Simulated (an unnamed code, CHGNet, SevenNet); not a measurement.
# MgCl2 (R-3m, No. 166): lattice parameter c by level of theory

No measured value is used here.

| level (code) | value (Å) |
|---|---|
| CHGNet 0.3.0 | 19.068 |
| CHGNet-r²SCAN | 18.335 |
| SevenNet-0 | 21.970 |
| LDA (unnamed code) | 17.107 |
| PBE-D3(BJ) (unnamed code) | 17.602 |
| r²SCAN+rVV10 (unnamed code) | 17.517 |

CHGNet 0.3.0, CHGNet-r²SCAN, SevenNet-0, PBE-D3(BJ): the relaxation could not lower the start's symmetry, so the cell can be a saddle point above a distorted one. The crystal is layered, with c along the stacking. CHGNet 0.3.0 and SevenNet-0 learnt from PBE and PBE+U data without a dispersion term, which tends to leave the layers too far apart. SevenNet-0: the cell is much longer along c than the first-principles ones. SevenNet-0: the cell moved over 20 % in volume from its start. LDA: LDA has no dispersion term, yet it tends to give short spacings of layers, chains or molecules. Cutoffs differ between the levels. The unnamed code's density-functional and Hartree–Fock values are scalar-relativistic unless marked +SOC, with PAW data made under PBE.

Machine-learned potentials (CHGNet 0.3.0, CHGNet-r²SCAN, SevenNet-0) are trained on DFT data: a solid inside that data is no test of them.

The unnamed code is an electronic-structure program.
